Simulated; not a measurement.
Cost and result by functional for the adsorption energy of H on the 1x1 (100) surface of LaB6 (cut with top plane La), one in a 2x2 cell, started at the site 'top B', in the program (plane waves, PAW). Single points on the PBE structure, on one kind of machine; costs are rough ratios of the slab run's core time (references not counted) to the cheapest single point. r2SCAN's cost holds its higher cutoff (500 against 420 eV). The yardstick is r2SCAN, the highest level run here, not a measurement.

Model: 61-atom slab, 7.7 Å thick at the start under the adsorbate (thin: gaps and levels are the slab's own), 4x4x1 mesh, Fermi-Dirac 0.1 eV, dipole correction, 28 atoms held, the rest relaxed; start symmetry kept, larger cells not searched; no spin, no spin-orbit, no U, no dispersion correction. At the end it is bonded to B. In PBE it is, or lies within 0.03 eV of, the lowest of the starts that converged. These notes are the PBE run's. Adsorption energies are against ½ H2(g). A negative adsorption energy means that the adsorbate is more stable on the surface than in its reference.

```tsv
functional	relative cost	adsorption energy (eV)	less r2SCAN (eV)
RPBE	1	-0.33	0.08
r2SCAN	2	-0.42	0.00
PBE (the relaxed run's value)	–	-0.48	-0.06
```

Of the other levels, PBE lies closest to r2SCAN (-0.06 eV) and RPBE furthest (0.08 eV). Differences are of unrounded values. Closeness to the yardstick is no proof of accuracy.

The program is an electronic-structure code.
